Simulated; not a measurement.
# A constructed model of the (111) surface of fcc Pt, a pseudomorphic layer of Rh in the host's stacking (bottom of the slab: a bare face, its two planes held)

Computed with PBE (plane waves to 420 eV, PAW).

Slab: 7 atoms, 13.9 Å thick at the start; k 15x15x1, smearing 0.1 eV, dipole-corrected; 2 atoms held, the rest relaxed; symmetry of the start imposed; no spin, no spin-orbit, no U. In PBE it is, or lies within 0.01 eV a 1x1 cell of, the lowest of the 2 structures of its composition computed so far; larger cells were not tried.

```yaml
work_function_of_the_top_face: 5.20 eV
cost: around 6 core-minutes (rough)
```
